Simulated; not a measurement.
## fcc Ir (0 0 1) on tetragonal PbTiO3 (0 0 1) (film strained to the substrate, started from cuts of the bulks and a machine-learned relaxation; slabs Pb3Ti3O9 and Ir12, which can lie off the formulas)

A periodic stack without vacuum, fcc Ir (0 0 1) on tetragonal PbTiO3 (0 0 1) (film strained to the substrate, started from cuts of the bulks and a machine-learned relaxation; slabs Pb3Ti3O9 and Ir12, which can lie off the formulas): substrate slab Pb3Ti3O9, film Ir12, surface cells [[0, 1], [-1, 0]] and [[0, -1], [2, 1]], film strained by -0.8 and -0.8 %, outermost planes O/Pb and Ir/Ir as cut, which need not be the usual terminations and can put a slab off its formula.

The start was prepared with a machine-learned potential, and the result is one local minimum, with the in-plane cell held and forces under 0.04 eV/Å; the film can end far from its bulk form.

The numbers are results of PBE (plane waves to 420 eV, PAW), not measurements. Scalar-relativistic, without spin–orbit coupling; the runs are not spin-polarised. Its k-point mesh 8×8×1, Fermi–Dirac width 0.05 eV.

* **interface area**: 14.7 Å²
* **period**: 27.60 Å
* **heights between the nearest atoms of the two slabs at the two interfaces**: 2.36 and 1.96 Å
* **Ir–Pb contacts across the interfaces within 1.22 times the sum of covalent radii**: 4, mean 3.04 Å
* **Ir–O contacts across the interfaces within 1.22 times the sum of covalent radii**: 1, mean 1.96 Å

```xyz
27
Lattice="3.8384 0.0004 0.0647 -0.0001 3.8390 -0.0209 1.4324 -1.7532 27.6422" Properties=species:S:1:pos:R:3 pbc="T T T"
Pb     3.8167    -0.4184     4.8543
Ti     1.9310     1.4872     2.7034
O      1.9632     1.4813     0.9602
O      1.9242    -0.4243     3.2726
O      3.8436     1.4957     3.2950
Pb     3.7316    -0.3888     9.6751
Ti     1.8487     1.5201     7.5243
O      1.8790     1.5109     5.7929
O      1.8380    -0.3961     8.0847
O      3.7576     1.5240     8.1068
Pb     3.6374    -0.3622    14.6189
Ti     1.7618     1.5471    12.3569
O      1.7913     1.5376    10.6253
O      1.7564    -0.3655    12.9412
O      3.6737     1.5564    12.9633
Ir     1.6446     1.5863    18.7871
Ir     3.5634    -0.3329    18.8575
Ir     3.5951     1.5764    16.9631
Ir     1.6766    -0.3432    16.9412
Ir     1.5778     1.6077    22.7191
Ir     3.4970    -0.3118    22.7595
Ir     3.5304     1.5971    20.7861
Ir     1.6112    -0.3224    20.7642
Ir     1.5137     1.6285    26.4844
Ir     3.4306    -0.2915    26.6426
Ir     3.4636     1.6192    24.7036
Ir     1.5445    -0.3010    24.6817
```
